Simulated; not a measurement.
Subject: the formation energy of PtC (rock salt, Fm-3m) from the elements. Reaction: C (graphite) + Pt (fcc) → PtC (rock salt). Negative: the products are lower in energy. The value is per atom of the solid.

PtC (rock salt, Fm-3m), 2 atoms in the cell; this is a structure built by hand that this text hasn't matched to a measured one, k-point mesh 14×14×14 on the run's own vectors.
```yaml
crystal:
  lattice:
    - [0.00000, 2.21428, 2.21428]
    - [2.21428, 0.00000, 2.21428]
    - [2.21428, 2.21428, 0.00000]
  atoms:
    - { symbol: C, position: [0.00000, 0.00000, 0.00000] }
    - { symbol: Pt, position: [0.50000, 0.50000, 0.50000] }
```

C (graphite, P6₃/mmc), 4 atoms in the cell, k-point mesh 18×18×6 on the run's own vectors. Conventional cell: a = 2.465 Å, b = 2.465 Å, c = 6.741 Å, α = 90.00°, β = 90.00°, γ = 120.00°.

Pt (fcc, Fm-3m), 1 atom in the cell, k-point mesh 26×26×26 on the run's own vectors. Conventional cell: a = b = c = 3.9300 Å, α = β = γ = 90.00°.

Computed with an electronic-structure code (plane waves, PAW), its PAW set soft_1, cutoff 420 eV, 500 eV for r2SCAN. The structures are at rest with PBE+D3(BJ); other levels are single points on them. Neutral cells; Fermi-Dirac smearing of at most 0.10 eV in the solids, energies taken to zero width. The lattices are those relaxed with PBE+D3(BJ), so at other levels the solids can be strained, which adds to the spread. A dispersion term (D3(BJ), or D4 for r2SCAN) was computed beside these levels and is taken off wherever the name lacks it. No zero-point or thermal terms. Spin-orbit coupling is left out.

### Question
Predict the value from PBE.

### Answer
1.46 eV/atom, for C (graphite) + Pt (fcc) → PtC (rock salt).

### Question
List the value at the remaining levels and say how far they part.

### Answer
```tsv
Method	value (eV/atom)	less PBE
r2SCAN	1.45	-0.01
r2SCAN+D4	1.45	-0.01
```

The levels span only 0.01 eV/atom, too little to tell them apart.

The program is a quantum-chemistry and plane-wave code.
